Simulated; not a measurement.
Base system: KF in the rock salt structure (space group Fm-3m, No. 225; a = 5.318 Å). Axes: x, y, z lie along the cube axes.

Computed with r2SCAN (plane waves to 500 eV, PAW, no spin-orbit coupling).

Free-standing slabs (2 atom(s) a layer) normal to the z axis with 15 Å of vacuum; in-plane cell held at bulk.

One change was made to it. Results:

```
quantity          base        after
-------------  -------  -----------
gap character        –  direct at Γ
band gap       6.91 eV      5.64 eV
```

**Question.** Which of these changes matches the shifts?
(A) 7 layers
(B) 5 layers
(C) 1 layer

**Answer.** C, 1 layer. For comparison, the band gap in the other runs: 7 layers gives 6.07 eV; 5 layers gives 6.06 eV.

No phonon test of stability was made. k-point labels follow each cell's own Brillouin zone.

The program is an electronic-structure code.
